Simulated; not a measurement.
Mg on the 1x1 (100) surface of rock-salt TaC (cut with top plane C + Ta), one in a 2x1 cell, energies for each (20.0 Å²). Energies are against an atom of hcp Mg, without zero-point or thermal terms; each row is named by its start.

Host crystal: rock-salt TaC, a metal or without a clear band gap (PBE).

Method: PBE (plane waves to 420 eV, PAW).

Model: 17-atom slab, 6.8 Å thick at the start under the adsorbate (thin: gaps and levels are the slab's own), 5x10x1 mesh, Fermi-Dirac 0.1 eV, dipole correction, 8 atoms held, the rest relaxed; each run with such symmetry as its start has; no spin, no spin-orbit, no U, no dispersion correction.

A negative adsorption energy means that the adsorbate is more stable on the surface than in its reference. Starts that drift may end in the same place. Heights count from the host atoms within 0.3 Å of the top one. In the top C and bridge rows the top vacuum level rises by only 0.03 eV against the bottom one: most of their 0.15 eV change in work function shows on the bare bottom face too, so it comes from the thin slab or the mesh, not from the adsorbate's dipole.

```json
[
 {"starting site": "top C", "E_ads (eV)": "0.01", "height (Å)": "2.26", "nearest host atom (Å)": "C 2.23", "bonded to": "C + 4 Ta", "Δ work function (eV)": "0.15", "lateral drift (Å)": "0.0"},
 {"starting site": "top Ta", "E_ads (eV)": "(withheld)", "height (Å)": "3.02", "nearest host atom (Å)": "Ta 3.10", "bonded to": "Ta", "Δ work function (eV)": "(withheld)", "lateral drift (Å)": "0.0"},
 {"starting site": "hollow C-C-Ta-Ta", "E_ads (eV)": "0.29", "height (Å)": "2.37", "nearest host atom (Å)": "C 2.77", "bonded to": "2 Ta", "Δ work function (eV)": "-0.27", "lateral drift (Å)": "0.0"},
 {"starting site": "bridge C-Ta (span 2.2 Å)", "E_ads (eV)": "0.01", "height (Å)": "2.26", "nearest host atom (Å)": "C 2.23", "bonded to": "C + 4 Ta", "Δ work function (eV)": "0.15", "lateral drift (Å)": "1.1"}
]
```

### Question
Some entries are withheld; supply them.

### Answer

- top Ta, E_ads (eV): 0.79
- top Ta, Δ work function (eV): -0.20
